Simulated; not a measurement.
**Dielectric-response calculation of MgO₂H₂ (P-3m1, 5 atoms in the cell) at several settings**

```yaml
crystal:
  lattice:
    - [3.14200, 0.00000, 0.00000]
    - [-1.57100, 2.72105, 0.00000]
    - [0.00000, 0.00000, 4.76600]
  atoms:
    - { symbol: Mg, position: [0.00000, 0.00000, 0.00000] }
    - { symbol: O, position: [0.33333, 0.66667, 0.22160] }
    - { symbol: O, position: [0.66667, 0.33333, 0.77840] }
    - { symbol: H, position: [0.33333, 0.66667, 0.43030] }
    - { symbol: H, position: [0.66667, 0.33333, 0.56970] }
```

Base: PBEsol, default PAW files made with PBE. Its settings: basis.ecutwfc = 420 eV; kpoints.mp_grid.grid = 10 10 6; hamiltonian.xc = pbesol; hamiltonian.pseudopotentials = {kind: paw} (the program's default PAW files); scf.occupations.method = cold; scf.occupations.width = 0.1 eV. Starting volume 8.15 Å³ per atom.

Each line gives the change from the base single point and the result:

- kpoints.mp_grid.grid: 10 10 6 → 7 7 4; scf.occupations.method: cold → fixed; scf.occupations.width: 0.1 eV → default; dielectric: default → true: ε∞ at this k-point mesh, which may be far from converged in small-gap cells (xx, yy, zz) 2.72, 2.72, 2.75; Born charges at this mesh (mean of the diagonal, e) Mg 2.04, O -1.43, O -1.43, H 0.41, H 0.41.
- kpoints.mp_grid.grid: 10 10 6 → 8 8 5; scf.occupations.method: cold → fixed; scf.occupations.width: 0.1 eV → default; dielectric: default → true: ε∞ at this k-point mesh, which may be far from converged in small-gap cells (xx, yy, zz) 2.72, 2.72, 2.75; Born charges at this mesh (mean of the diagonal, e) Mg 2.04, O -1.43, O -1.43, H 0.41, H 0.41.
- scf.occupations.method: cold → fixed; scf.occupations.width: 0.1 eV → default; dielectric: default → true: ε∞ at this k-point mesh, which may be far from converged in small-gap cells (xx, yy, zz) 2.72, 2.72, 2.75; Born charges at this mesh (mean of the diagonal, e) Mg 2.04, O -1.43, O -1.43, H 0.41, H 0.41.

The starting cell comes from a database of published, mostly measured structures (it also holds non-ambient and calculated ones), without a prior relaxation at this level. In the base run the pressure is about -4 GPa and forces along the O–H bonds reach 0.93 eV/Å, so the atoms are not relaxed at this level, and the pressure alone does not tell how far the cell is from its equilibrium volume.

The dielectric constants and Born charges belong to this unrelaxed structure.

Keys are those of the program.
